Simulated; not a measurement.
A geometry from early in the relaxation of Cl on the 1x1 (01-12) surface of corundum (cut with top plane 2 O), one in a 1x1 cell, started at the site 'top Al'.

Host crystal: corundum, with a band gap (PBE, scalar-relativistic without spin-orbit coupling).

```xyz
31
Lattice="4.8088 0.0000 0.0000 0.0000 5.1816 0.0000 0.0000 0.0000 28.5000" Properties=species:S:1:pos:R:3 pbc="T T T"
O      3.1796     4.4207     9.7027
O      4.0335     1.8299     9.7027
Al     2.5476     0.9250    10.1170
Al    -0.1432     3.5158    10.1170
O      1.4614     2.4171    10.6262
O      0.9429     5.0079    10.6262
Al     2.3856     3.8731    11.4045
Al     0.0188     1.2823    11.4045
O      3.1467     0.5378    11.8614
O      4.0664     3.1286    11.8614
O      0.7477     1.3733    13.1516
O      1.6567     3.9641    13.1516
Al    -0.0028     3.1858    13.5471
Al     2.4071     0.5950    13.5471
O      3.8713     4.6425    14.2500
O      3.3418     2.0516    14.2500
Al    -0.0028     0.9175    14.9529
Al     2.4071     3.5084    14.9529
O      0.7477     2.7300    15.3484
O      1.6567     0.1392    15.3484
O      3.1467     3.5655    16.6386
O      4.0664     0.9747    16.6386
Al     2.3856     0.2302    17.0955
Al     0.0188     2.8210    17.0955
O      1.4614     1.6862    17.8738
O      0.9429     4.2770    17.8738
Al     2.5476     3.1783    18.3830
Al    -0.1432     0.5875    18.3830
O      3.1796     4.8642    18.7973
O      4.0335     2.2734    18.7973
Cl     2.5476     3.1783    20.6773
```

Slab: 31 atoms, 9.1 Å thick at the start under the adsorbate (thin: gaps and levels are the slab's own); k 4x4x1, smearing 0.01 eV, dipole-corrected; one frame; no symmetry held; spin-polarised, no spin-orbit, no U, no dispersion correction.

Problem. Which of the free atoms feel forces over three tenths of the largest in PBE, and what are they? Held atoms (counted from 1): 1, 2, 3, 4, 5, 6, 7, 8, 9, 10, 11, 12, 13, 14.

Solution. 

```
atom  Fx (eV/Å)     Fy     Fz
----  ---------  -----  -----
Al27      -1.31  -0.07   1.16
O29        0.76   0.79  -1.08
Cl31      -0.50  -0.42   1.05
O30        0.66  -0.27  -0.72
Al28       0.57  -0.45   0.33
Al24       0.51   0.35  -0.14
O25       -0.16  -0.22  -0.46
```
